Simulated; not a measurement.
# Defect calculation: Y on the Ga site + N vacancy (Y_Ga+V_N) in wurtzite GaN

Level of theory: PBE, PAW (plane waves to 420 eV). A supercell of 96 sites (3×2×2 repeats of a cell of 8 atoms) was used; the energies come from a 2×2×2 shifted sampling of its zone. Sites at the start: the Ga site; N 1.97 Å away. Energies of charged states are corrected for periodic images (point charge plus alignment at distant sites). Dielectric constants: PBE linear response of the host. Host gap at this level: 1.71 eV. These values are not converged in cell size to better than tenths of an eV. Levels are measured in PBE's own, too narrow, gap. Spin–orbit coupling is left out. Each state is the lowest found from its start.

Formation energies E_f are given with the Fermi level at the valence-band maximum. Chemical conditions: Ga-rich (Δμ(Ga) = 0.00 eV, Δμ(N) = -0.88 eV, Δμ(Y) = -2.52 eV, bounded by YN (Fm-3m); only phases computed here count, gases as isolated molecules at 0 K); N-rich (Δμ(Ga) = -0.88 eV, Δμ(N) = 0.00 eV, Δμ(Y) = -3.40 eV, bounded by YN (Fm-3m); only phases computed here count, gases as isolated molecules at 0 K). Reference phases: Ga: alpha gallium, N: N2 molecule in a box, Y: hcp Y.

The name describes the start; the neighbours show where the atoms ended.

Charges with a result: +2, +1, 0, −1. Others weren't obtained, and one of them could lie lower, also by skipping a charge.

```json
[
 {"charge": "+2*", "moment (μB)": "1.0", "largest move off a lattice site (Å)": "0.33", "neighbours of the last Y atom of the defect at the end (Å)": "N 2.17, N 2.17, N 2.21, N 3.06", "image correction with alignment (eV)": "–", "E_f, Ga-rich (eV)": "–", "E_f, N-rich (eV)": "–"},
 {"charge": "+1", "moment (μB)": "not spin-polarised", "largest move off a lattice site (Å)": "0.20", "neighbours of the last Y atom of the defect at the end (Å)": "N 2.17, N 2.17, N 2.21", "image correction with alignment (eV)": "0.22", "E_f, Ga-rich (eV)": "1.54", "E_f, N-rich (eV)": "2.43"},
 {"charge": "0*", "moment (μB)": "1.0", "largest move off a lattice site (Å)": "0.26", "neighbours of the last Y atom of the defect at the end (Å)": "N 2.17, N 2.20, N 2.24, Ga 3.00, Ga 3.04, Ga 3.05, N 3.08", "image correction with alignment (eV)": "–", "E_f, Ga-rich (eV)": "–", "E_f, N-rich (eV)": "–"},
 {"charge": "−1*", "moment (μB)": "not spin-polarised", "largest move off a lattice site (Å)": "0.30", "neighbours of the last Y atom of the defect at the end (Å)": "N 2.18, N 2.22, N 2.27, Ga 2.90, Ga 2.96, Ga 2.97", "image correction with alignment (eV)": "–", "E_f, Ga-rich (eV)": "–", "E_f, N-rich (eV)": "–"}
]
```

* At this level the carrier isn't localised at the defect: at charge +2 holes occupy the valence band; at charge 0 electrons occupy the conduction band; at charge −1 electrons occupy the conduction band. Such a state is shallow or no state of the defect, and this cell gives it no level.

Flagged in the runs: a host whose relaxation on this sampling wasn't shown to rest.

All states together cost around 4 core-hours (rough).
